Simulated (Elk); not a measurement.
# Convergence tests of the k-point mesh on LaZn (P4mm, 2 atoms in the cell)

```xyz
2
Lattice="3.7675 0.0000 0.0000 0.0000 3.7675 0.0000 0.0000 0.0000 3.7675" Properties=species:S:1:pos:R:3 pbc="T T T"
La     0.0000     0.0000     0.0500
Zn     1.8837     1.8837     1.8837
```

Base method: Elk with PBEsol, all-electron FP-LAPW, Elk's shipped species files, APW+lo basis with extra local orbitals.

Base settings: xctype = 22; rgkmax = 8; stype = 3; swidth = 0.00367493 Ha; ngridk = 4 4 4; gmaxvr = 16 1/bohr; nxlo = 2; lorbcnd = true; lmaxi = 2.

**The k-point mesh**

Only quantities that move along the ladder and can be compared are tabulated.

| ngridk | free energy less the last step's (meV/atom) |
|---|---|
| 2 2 2 | -164.60 |
| 3 3 3 | -164.09 |
| 4 4 4 | -38.24 |
| 6 6 6 | -4.85 |
| 8 8 8 | 0.00 |

Coarsest ngridk that holds the free energy within 2 meV/atom: not settled: the last two steps still differ by 4.9 meV/atom, over half the tolerance, so the ladder does not show it.

Two neighbours can agree and both be off: 2 2 2 and 3 3 3 differ by 0.50 meV/atom in the free energy, yet lie about 160 meV/atom from the last step.

**Shifted k-point meshes**

In this ladder: vkloff = 0.5 0.5 0.5.

Only quantities that move along the ladder and can be compared are tabulated.

```tsv
ngridk	free energy less the last step's (meV/atom)
2 2 2	768.55
4 4 4	54.28
6 6 6	4.30
7 7 7	0.00
```

Coarsest ngridk that holds the free energy within 5 meV/atom: not settled: the last two steps still differ by 4.3 meV/atom, over half the tolerance, so the ladder does not show it.

On the base run: the starting cell comes from a database of computed structures (which also holds hypothetical and non-ambient phases and stackings), without a prior relaxation at this level. Its lattice was rescaled by up to half a per cent. One atom was moved a little off its site on purpose. Values depend on the basis (sphere radii, cutoffs, local orbitals), which need not be converged. Without a gap this mesh is coarse (it stands for a supercell whose shortest vector is 15 Å).
